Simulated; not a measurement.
A 144-atom cell of Cr on the Si site in 6H silicon carbide, charge 0, off equilibrium (a step of a relaxation). Computed with PBE, PAW (plane waves to 420 eV). 2×2×1 shifted k-points, spin-polarised from a moment of 2 μB. The relaxation began from the geometry relaxed at this charge on fewer k-points. Other starts of this defect can end lower.

```
144
Lattice="9.285 0.000 0.000 0.000 10.721 0.000 0.000 0.000 15.186" Properties=species:S:1:pos:R:3 pbc="T T T"
Si     0.001     0.003     7.588
Si     0.001    -0.013    15.190
Si     0.001     1.780     2.528
Cr     0.001     1.779    12.646
Si     0.001     3.572     5.058
Si     0.001     3.582    10.114
Si     1.548     0.892     5.057
Si     1.551     0.900    10.109
Si     1.549     2.685     7.587
Si     1.553     2.679    15.190
Si     1.549     4.462     2.534
Si     1.553     4.473    12.654
C      0.001    -0.016     1.911
C      0.001     0.009     9.493
C      0.001     1.782     4.429
C      0.001     1.783    14.610
C      0.001     3.576     6.956
C      0.001     3.630    12.004
C      1.548     0.894     6.956
C      1.595     0.875    12.005
C      1.552     2.673     1.912
C      1.550     2.691     9.492
C      1.548     4.463     4.432
C      1.550     4.467    14.553
Si     0.001     5.367     7.587
Si     0.001     5.355    15.185
Si     0.001     7.140     2.531
Si     0.001     7.147    12.652
Si     0.001     8.932     5.058
Si     0.001     8.941    10.123
Si     1.549     6.253     5.059
Si     1.548     6.261    10.124
Si     1.548     8.045     7.590
Si     1.549     8.033    15.187
Si     1.549     9.819     2.533
Si     1.551     9.816    12.656
C      0.001     5.350     1.905
C      0.001     5.375     9.490
C      0.001     7.142     4.431
C      0.001     7.145    14.552
C      0.001     8.935     6.957
C      0.001     8.937    12.022
C      1.549     6.256     6.957
C      1.552     6.263    12.024
C      1.549     8.029     1.905
C      1.548     8.051     9.496
C      1.549     9.822     4.431
C      1.549     9.822    14.553
Si     3.096     0.002     7.585
Si     3.095    -0.004    15.185
Si     3.096     1.780     2.533
Si     3.100     1.801    12.662
Si     3.096     3.573     5.059
Si     3.096     3.580    10.124
Si     4.643     0.892     5.057
Si     4.643     0.899    10.119
Si     4.643     2.685     7.590
Si     4.643     2.677    15.191
Si     4.643     4.461     2.533
Si     4.643     4.472    12.654
C      3.095    -0.009     1.904
C      3.099     0.006     9.487
C      3.096     1.782     4.432
C      3.098     1.787    14.557
C      3.096     3.576     6.957
C      3.099     3.583    12.024
C      4.643     0.895     6.956
C      4.643     0.895    12.023
C      4.643     2.671     1.908
C      4.643     2.690     9.497
C      4.643     4.462     4.431
C      4.643     4.465    14.553
Si     3.096     5.365     7.591
Si     3.096     5.357    15.187
Si     3.096     7.140     2.531
Si     3.097     7.146    12.654
Si     3.096     8.932     5.058
Si     3.095     8.940    10.123
Si     4.643     6.253     5.059
Si     4.643     6.261    10.125
Si     4.643     8.045     7.591
Si     4.643     8.036    15.185
Si     4.643     9.821     2.530
Si     4.643     9.826    12.653
C      3.096     5.351     1.906
C      3.096     5.370     9.498
C      3.096     7.142     4.430
C      3.097     7.145    14.553
C      3.096     8.934     6.955
C      3.097     8.931    12.022
C      4.643     6.255     6.959
C      4.643     6.260    12.026
C      4.643     8.032     1.904
C      4.643     8.050     9.497
C      4.643     9.822     4.430
C      4.643     9.827    14.552
Si     6.189     0.002     7.585
Si     6.191    -0.004    15.185
Si     6.189     1.780     2.533
Si     6.186     1.801    12.662
Si     6.190     3.573     5.059
Si     6.190     3.580    10.124
Si     7.738     0.892     5.057
Si     7.735     0.900    10.109
Si     7.737     2.685     7.587
Si     7.733     2.679    15.190
Si     7.737     4.462     2.534
Si     7.733     4.473    12.654
C      6.191    -0.009     1.904
C      6.187     0.006     9.487
C      6.190     1.782     4.432
C      6.188     1.787    14.557
C      6.189     3.576     6.957
C      6.187     3.583    12.024
C      7.738     0.894     6.956
C      7.691     0.875    12.005
C      7.734     2.673     1.912
C      7.736     2.691     9.492
C      7.738     4.463     4.432
C      7.736     4.467    14.553
Si     6.190     5.365     7.591
Si     6.189     5.357    15.187
Si     6.190     7.140     2.531
Si     6.189     7.146    12.654
Si     6.190     8.932     5.058
Si     6.191     8.940    10.123
Si     7.737     6.253     5.059
Si     7.738     6.261    10.124
Si     7.738     8.045     7.590
Si     7.737     8.033    15.187
Si     7.737     9.819     2.533
Si     7.735     9.816    12.656
C      6.190     5.351     1.906
C      6.190     5.370     9.498
C      6.190     7.142     4.430
C      6.189     7.145    14.553
C      6.190     8.934     6.955
C      6.189     8.931    12.022
C      7.737     6.256     6.957
C      7.734     6.263    12.024
C      7.737     8.029     1.905
C      7.738     8.051     9.496
C      7.737     9.822     4.431
C      7.737     9.822    14.553
```

Which atoms (counted from 1) feel the largest forces, and how much energy is released by the end of this relaxation?


```json
[
 {"atom": "Cr4", "Fx": "0.00", "Fy": "0.15", "Fz": "0.14", "size (eV/Å)": "0.21"},
 {"atom": "Si36", "Fx": "-0.03", "Fy": "0.14", "Fz": "0.00", "size (eV/Å)": "0.15"},
 {"atom": "Si132", "Fx": "0.03", "Fy": "0.14", "Fz": "0.00", "size (eV/Å)": "0.15"},
 {"atom": "C20", "Fx": "-0.03", "Fy": "-0.14", "Fz": "-0.05", "size (eV/Å)": "0.15"},
 {"atom": "C116", "Fx": "0.03", "Fy": "-0.14", "Fz": "-0.05", "size (eV/Å)": "0.15"},
 {"atom": "Si100", "Fx": "-0.07", "Fy": "-0.09", "Fz": "-0.09", "size (eV/Å)": "0.15"},
 {"atom": "Si52", "Fx": "0.07", "Fy": "-0.09", "Fz": "-0.09", "size (eV/Å)": "0.15"},
 {"atom": "Si56", "Fx": "0.00", "Fy": "0.03", "Fz": "0.13", "size (eV/Å)": "0.13"},
 {"atom": "C18", "Fx": "0.00", "Fy": "-0.12", "Fz": "-0.04", "size (eV/Å)": "0.13"},
 {"atom": "C92", "Fx": "0.00", "Fy": "-0.11", "Fz": "-0.06", "size (eV/Å)": "0.13"},
 {"atom": "C16", "Fx": "0.00", "Fy": "-0.05", "Fz": "-0.11", "size (eV/Å)": "0.12"},
 {"atom": "C42", "Fx": "0.00", "Fy": "-0.10", "Fz": "-0.01", "size (eV/Å)": "0.10"},
 {"atom": "Si104", "Fx": "0.02", "Fy": "0.04", "Fz": "0.09", "size (eV/Å)": "0.10"},
 {"atom": "Si8", "Fx": "-0.02", "Fy": "0.04", "Fz": "0.09", "size (eV/Å)": "0.10"},
 {"atom": "Si108", "Fx": "-0.05", "Fy": "0.05", "Fz": "0.06", "size (eV/Å)": "0.09"},
 {"atom": "Si12", "Fx": "0.05", "Fy": "0.05", "Fz": "0.06", "size (eV/Å)": "0.09"},
 {"atom": "Si84", "Fx": "0.00", "Fy": "0.09", "Fz": "-0.01", "size (eV/Å)": "0.09"},
 {"atom": "C14", "Fx": "0.00", "Fy": "-0.07", "Fz": "-0.06", "size (eV/Å)": "0.09"},
 {"atom": "Si124", "Fx": "-0.02", "Fy": "0.08", "Fz": "0.04", "size (eV/Å)": "0.09"},
 {"atom": "Si76", "Fx": "0.02", "Fy": "0.08", "Fz": "0.04", "size (eV/Å)": "0.09"},
 {"atom": "C138", "Fx": "-0.06", "Fy": "-0.05", "Fz": "-0.03", "size (eV/Å)": "0.09"},
 {"atom": "C90", "Fx": "0.06", "Fy": "-0.05", "Fz": "-0.03", "size (eV/Å)": "0.09"},
 {"atom": "Si106", "Fx": "-0.04", "Fy": "0.07", "Fz": "0.04", "size (eV/Å)": "0.08"},
 {"atom": "Si10", "Fx": "0.04", "Fy": "0.07", "Fz": "0.04", "size (eV/Å)": "0.08"},
 {"atom": "C13", "Fx": "0.00", "Fy": "0.08", "Fz": "-0.04", "size (eV/Å)": "0.08"},
 {"atom": "C68", "Fx": "0.00", "Fy": "0.08", "Fz": "0.00", "size (eV/Å)": "0.08"},
 {"atom": "C46", "Fx": "0.00", "Fy": "-0.08", "Fz": "-0.03", "size (eV/Å)": "0.08"},
 {"atom": "C142", "Fx": "0.00", "Fy": "-0.08", "Fz": "-0.03", "size (eV/Å)": "0.08"},
 {"atom": "C94", "Fx": "0.00", "Fy": "-0.07", "Fz": "-0.03", "size (eV/Å)": "0.08"},
 {"atom": "C21", "Fx": "0.00", "Fy": "0.07", "Fz": "-0.04", "size (eV/Å)": "0.08"},
 {"atom": "C117", "Fx": "0.00", "Fy": "0.07", "Fz": "-0.04", "size (eV/Å)": "0.08"},
 {"atom": "C38", "Fx": "0.00", "Fy": "-0.07", "Fz": "-0.02", "size (eV/Å)": "0.08"},
 {"atom": "C109", "Fx": "0.00", "Fy": "0.07", "Fz": "-0.03", "size (eV/Å)": "0.07"},
 {"atom": "C61", "Fx": "0.00", "Fy": "0.07", "Fz": "-0.03", "size (eV/Å)": "0.07"},
 {"atom": "C71", "Fx": "0.00", "Fy": "0.06", "Fz": "-0.05", "size (eV/Å)": "0.07"},
 {"atom": "C69", "Fx": "0.00", "Fy": "0.06", "Fz": "-0.04", "size (eV/Å)": "0.07"},
 {"atom": "C110", "Fx": "-0.01", "Fy": "-0.07", "Fz": "-0.01", "size (eV/Å)": "0.07"},
 {"atom": "C62", "Fx": "0.01", "Fy": "-0.07", "Fz": "-0.01", "size (eV/Å)": "0.07"},
 {"atom": "C133", "Fx": "0.00", "Fy": "0.07", "Fz": "-0.03", "size (eV/Å)": "0.07"},
 {"atom": "C85", "Fx": "0.00", "Fy": "0.07", "Fz": "-0.03", "size (eV/Å)": "0.07"},
 {"atom": "C45", "Fx": "0.00", "Fy": "0.07", "Fz": "-0.03", "size (eV/Å)": "0.07"},
 {"atom": "C141", "Fx": "0.00", "Fy": "0.07", "Fz": "-0.03", "size (eV/Å)": "0.07"},
 {"atom": "C70", "Fx": "0.00", "Fy": "-0.06", "Fz": "-0.04", "size (eV/Å)": "0.07"},
 {"atom": "C140", "Fx": "0.01", "Fy": "-0.05", "Fz": "-0.05", "size (eV/Å)": "0.07"},
 {"atom": "C44", "Fx": "-0.01", "Fy": "-0.05", "Fz": "-0.05", "size (eV/Å)": "0.07"},
 {"atom": "C15", "Fx": "0.00", "Fy": "0.06", "Fz": "-0.04", "size (eV/Å)": "0.07"},
 {"atom": "C95", "Fx": "0.00", "Fy": "0.06", "Fz": "-0.04", "size (eV/Å)": "0.07"},
 {"atom": "C93", "Fx": "0.00", "Fy": "0.06", "Fz": "-0.03", "size (eV/Å)": "0.07"},
 {"atom": "C47", "Fx": "0.00", "Fy": "0.06", "Fz": "-0.04", "size (eV/Å)": "0.07"},
 {"atom": "C143", "Fx": "0.00", "Fy": "0.06", "Fz": "-0.04", "size (eV/Å)": "0.07"},
 {"atom": "Si28", "Fx": "0.00", "Fy": "0.06", "Fz": "0.03", "size (eV/Å)": "0.07"},
 {"atom": "C119", "Fx": "0.00", "Fy": "0.05", "Fz": "-0.04", "size (eV/Å)": "0.07"},
 {"atom": "C23", "Fx": "0.00", "Fy": "0.05", "Fz": "-0.04", "size (eV/Å)": "0.07"},
 {"atom": "C37", "Fx": "0.00", "Fy": "0.06", "Fz": "-0.03", "size (eV/Å)": "0.07"},
 {"atom": "Si60", "Fx": "0.00", "Fy": "0.06", "Fz": "0.02", "size (eV/Å)": "0.07"},
 {"atom": "C87", "Fx": "0.00", "Fy": "0.06", "Fz": "-0.04", "size (eV/Å)": "0.07"},
 {"atom": "C135", "Fx": "0.00", "Fy": "0.06", "Fz": "-0.04", "size (eV/Å)": "0.07"},
 {"atom": "C86", "Fx": "0.00", "Fy": "-0.06", "Fz": "-0.03", "size (eV/Å)": "0.07"},
 {"atom": "C134", "Fx": "0.00", "Fy": "-0.06", "Fz": "-0.03", "size (eV/Å)": "0.07"},
 {"atom": "C63", "Fx": "0.00", "Fy": "0.05", "Fz": "-0.05", "size (eV/Å)": "0.07"},
 {"atom": "C111", "Fx": "0.00", "Fy": "0.05", "Fz": "-0.05", "size (eV/Å)": "0.07"},
 {"atom": "C39", "Fx": "0.00", "Fy": "0.05", "Fz": "-0.04", "size (eV/Å)": "0.07"},
 {"atom": "Si101", "Fx": "0.00", "Fy": "-0.05", "Fz": "0.04", "size (eV/Å)": "0.06"},
 {"atom": "Si53", "Fx": "0.00", "Fy": "-0.05", "Fz": "0.04", "size (eV/Å)": "0.06"},
 {"atom": "C22", "Fx": "0.00", "Fy": "-0.06", "Fz": "-0.03", "size (eV/Å)": "0.06"},
 {"atom": "C118", "Fx": "0.00", "Fy": "-0.06", "Fz": "-0.03", "size (eV/Å)": "0.06"},
 {"atom": "Si79", "Fx": "0.00", "Fy": "-0.05", "Fz": "0.03", "size (eV/Å)": "0.06"},
 {"atom": "Si5", "Fx": "0.00", "Fy": "-0.05", "Fz": "0.04", "size (eV/Å)": "0.06"},
 {"atom": "Si51", "Fx": "0.00", "Fy": "-0.05", "Fz": "0.04", "size (eV/Å)": "0.06"},
 {"atom": "Si99", "Fx": "0.00", "Fy": "-0.05", "Fz": "0.04", "size (eV/Å)": "0.06"},
 {"atom": "Si78", "Fx": "0.01", "Fy": "0.05", "Fz": "0.03", "size (eV/Å)": "0.06"},
 {"atom": "Si126", "Fx": "-0.01", "Fy": "0.05", "Fz": "0.03", "size (eV/Å)": "0.06"},
 {"atom": "Si55", "Fx": "0.00", "Fy": "-0.04", "Fz": "0.05", "size (eV/Å)": "0.06"},
 {"atom": "Si29", "Fx": "0.00", "Fy": "-0.05", "Fz": "0.04", "size (eV/Å)": "0.06"},
 {"atom": "C114", "Fx": "0.03", "Fy": "-0.05", "Fz": "-0.02", "size (eV/Å)": "0.06"},
 {"atom": "C66", "Fx": "-0.03", "Fy": "-0.05", "Fz": "-0.02", "size (eV/Å)": "0.06"},
 {"atom": "C67", "Fx": "0.00", "Fy": "0.04", "Fz": "-0.04", "size (eV/Å)": "0.06"},
 {"atom": "Si3", "Fx": "0.00", "Fy": "-0.05", "Fz": "0.04", "size (eV/Å)": "0.06"},
 {"atom": "Si127", "Fx": "0.00", "Fy": "-0.05", "Fz": "0.04", "size (eV/Å)": "0.06"},
 {"atom": "Si31", "Fx": "0.00", "Fy": "-0.05", "Fz": "0.04", "size (eV/Å)": "0.06"},
 {"atom": "Si7", "Fx": "0.00", "Fy": "-0.05", "Fz": "0.04", "size (eV/Å)": "0.06"},
 {"atom": "Si103", "Fx": "0.00", "Fy": "-0.05", "Fz": "0.04", "size (eV/Å)": "0.06"},
 {"atom": "Si30", "Fx": "0.00", "Fy": "0.05", "Fz": "0.03", "size (eV/Å)": "0.06"},
 {"atom": "Si35", "Fx": "0.01", "Fy": "-0.05", "Fz": "0.03", "size (eV/Å)": "0.06"},
 {"atom": "Si131", "Fx": "-0.01", "Fy": "-0.05", "Fz": "0.03", "size (eV/Å)": "0.06"},
 {"atom": "Si125", "Fx": "0.00", "Fy": "-0.05", "Fz": "0.03", "size (eV/Å)": "0.06"},
 {"atom": "Si77", "Fx": "0.00", "Fy": "-0.05", "Fz": "0.03", "size (eV/Å)": "0.06"},
 {"atom": "Si83", "Fx": "0.00", "Fy": "-0.05", "Fz": "0.03", "size (eV/Å)": "0.06"},
 {"atom": "Si58", "Fx": "0.00", "Fy": "0.04", "Fz": "0.04", "size (eV/Å)": "0.06"},
 {"atom": "Si128", "Fx": "0.00", "Fy": "0.05", "Fz": "0.02", "size (eV/Å)": "0.05"},
 {"atom": "Si32", "Fx": "0.00", "Fy": "0.05", "Fz": "0.02", "size (eV/Å)": "0.05"},
 {"atom": "Si26", "Fx": "0.00", "Fy": "0.05", "Fz": "0.03", "size (eV/Å)": "0.05"},
 {"atom": "Si34", "Fx": "0.00", "Fy": "0.05", "Fz": "0.03", "size (eV/Å)": "0.05"},
 {"atom": "Si130", "Fx": "0.00", "Fy": "0.05", "Fz": "0.03", "size (eV/Å)": "0.05"},
 {"atom": "Si27", "Fx": "0.00", "Fy": "-0.04", "Fz": "0.03", "size (eV/Å)": "0.05"},
 {"atom": "Si57", "Fx": "0.00", "Fy": "-0.04", "Fz": "0.03", "size (eV/Å)": "0.05"},
 {"atom": "C24", "Fx": "0.00", "Fy": "-0.05", "Fz": "-0.02", "size (eV/Å)": "0.05"},
 {"atom": "C120", "Fx": "0.00", "Fy": "-0.05", "Fz": "-0.02", "size (eV/Å)": "0.05"},
 {"atom": "Si75", "Fx": "0.00", "Fy": "-0.04", "Fz": "0.03", "size (eV/Å)": "0.05"},
 {"atom": "Si123", "Fx": "0.00", "Fy": "-0.04", "Fz": "0.03", "size (eV/Å)": "0.05"},
 {"atom": "Si1", "Fx": "0.00", "Fy": "-0.04", "Fz": "0.03", "size (eV/Å)": "0.05"},
 {"atom": "Si82", "Fx": "0.00", "Fy": "0.04", "Fz": "0.03", "size (eV/Å)": "0.05"},
 {"atom": "Si81", "Fx": "0.00", "Fy": "-0.04", "Fz": "0.03", "size (eV/Å)": "0.05"},
 {"atom": "Si80", "Fx": "0.00", "Fy": "0.04", "Fz": "0.03", "size (eV/Å)": "0.05"},
 {"atom": "Si59", "Fx": "0.00", "Fy": "-0.04", "Fz": "0.03", "size (eV/Å)": "0.05"},
 {"atom": "Si122", "Fx": "0.00", "Fy": "0.04", "Fz": "0.03", "size (eV/Å)": "0.05"},
 {"atom": "Si74", "Fx": "0.00", "Fy": "0.04", "Fz": "0.03", "size (eV/Å)": "0.05"},
 {"atom": "Si107", "Fx": "0.00", "Fy": "-0.04", "Fz": "0.03", "size (eV/Å)": "0.05"},
 {"atom": "Si11", "Fx": "0.00", "Fy": "-0.04", "Fz": "0.03", "size (eV/Å)": "0.05"},
 {"atom": "C40", "Fx": "0.00", "Fy": "-0.04", "Fz": "-0.02", "size (eV/Å)": "0.05"},
 {"atom": "Si73", "Fx": "0.00", "Fy": "-0.04", "Fz": "0.03", "size (eV/Å)": "0.05"},
 {"atom": "Si121", "Fx": "0.00", "Fy": "-0.04", "Fz": "0.03", "size (eV/Å)": "0.05"},
 {"atom": "Si129", "Fx": "0.00", "Fy": "-0.04", "Fz": "0.03", "size (eV/Å)": "0.05"},
 {"atom": "Si33", "Fx": "0.00", "Fy": "-0.04", "Fz": "0.03", "size (eV/Å)": "0.05"},
 {"atom": "C65", "Fx": "0.00", "Fy": "0.04", "Fz": "-0.03", "size (eV/Å)": "0.05"},
 {"atom": "C113", "Fx": "0.00", "Fy": "0.04", "Fz": "-0.03", "size (eV/Å)": "0.05"},
 {"atom": "C72", "Fx": "0.00", "Fy": "-0.04", "Fz": "-0.03", "size (eV/Å)": "0.05"},
 {"atom": "Si54", "Fx": "0.00", "Fy": "0.04", "Fz": "0.03", "size (eV/Å)": "0.05"},
 {"atom": "Si102", "Fx": "0.00", "Fy": "0.04", "Fz": "0.03", "size (eV/Å)": "0.05"},
 {"atom": "C96", "Fx": "0.00", "Fy": "-0.04", "Fz": "-0.01", "size (eV/Å)": "0.05"},
 {"atom": "C91", "Fx": "0.00", "Fy": "0.04", "Fz": "-0.03", "size (eV/Å)": "0.05"},
 {"atom": "C88", "Fx": "0.00", "Fy": "-0.04", "Fz": "-0.02", "size (eV/Å)": "0.05"},
 {"atom": "C136", "Fx": "0.00", "Fy": "-0.04", "Fz": "-0.02", "size (eV/Å)": "0.05"},
 {"atom": "C115", "Fx": "0.00", "Fy": "0.04", "Fz": "-0.02", "size (eV/Å)": "0.05"},
 {"atom": "C19", "Fx": "0.00", "Fy": "0.04", "Fz": "-0.02", "size (eV/Å)": "0.05"},
 {"atom": "C17", "Fx": "0.00", "Fy": "0.04", "Fz": "-0.02", "size (eV/Å)": "0.04"},
 {"atom": "C139", "Fx": "0.00", "Fy": "0.04", "Fz": "-0.02", "size (eV/Å)": "0.04"},
 {"atom": "C43", "Fx": "0.00", "Fy": "0.04", "Fz": "-0.02", "size (eV/Å)": "0.04"},
 {"atom": "Si105", "Fx": "0.00", "Fy": "-0.03", "Fz": "0.03", "size (eV/Å)": "0.04"},
 {"atom": "Si9", "Fx": "0.00", "Fy": "-0.03", "Fz": "0.03", "size (eV/Å)": "0.04"},
 {"atom": "Si25", "Fx": "0.00", "Fy": "-0.04", "Fz": "0.02", "size (eV/Å)": "0.04"},
 {"atom": "C41", "Fx": "0.00", "Fy": "0.03", "Fz": "-0.03", "size (eV/Å)": "0.04"},
 {"atom": "Si49", "Fx": "0.01", "Fy": "-0.03", "Fz": "0.03", "size (eV/Å)": "0.04"},
 {"atom": "Si97", "Fx": "-0.01", "Fy": "-0.03", "Fz": "0.03", "size (eV/Å)": "0.04"},
 {"atom": "C137", "Fx": "0.00", "Fy": "0.04", "Fz": "-0.02", "size (eV/Å)": "0.04"},
 {"atom": "C89", "Fx": "0.00", "Fy": "0.04", "Fz": "-0.02", "size (eV/Å)": "0.04"},
 {"atom": "Si6", "Fx": "0.00", "Fy": "0.04", "Fz": "-0.01", "size (eV/Å)": "0.04"},
 {"atom": "C112", "Fx": "0.01", "Fy": "-0.03", "Fz": "-0.01", "size (eV/Å)": "0.04"},
 {"atom": "C64", "Fx": "-0.01", "Fy": "-0.03", "Fz": "-0.01", "size (eV/Å)": "0.04"},
 {"atom": "C48", "Fx": "0.00", "Fy": "-0.04", "Fz": "0.00", "size (eV/Å)": "0.04"},
 {"atom": "C144", "Fx": "0.00", "Fy": "-0.04", "Fz": "0.00", "size (eV/Å)": "0.04"},
 {"atom": "Si50", "Fx": "0.00", "Fy": "0.03", "Fz": "0.02", "size (eV/Å)": "0.04"},
 {"atom": "Si98", "Fx": "0.00", "Fy": "0.03", "Fz": "0.02", "size (eV/Å)": "0.04"},
 {"atom": "Si2", "Fx": "0.00", "Fy": "0.00", "Fz": "0.03", "size (eV/Å)": "0.03"}
]
```
Relaxation lowers the energy by 0.017 eV.
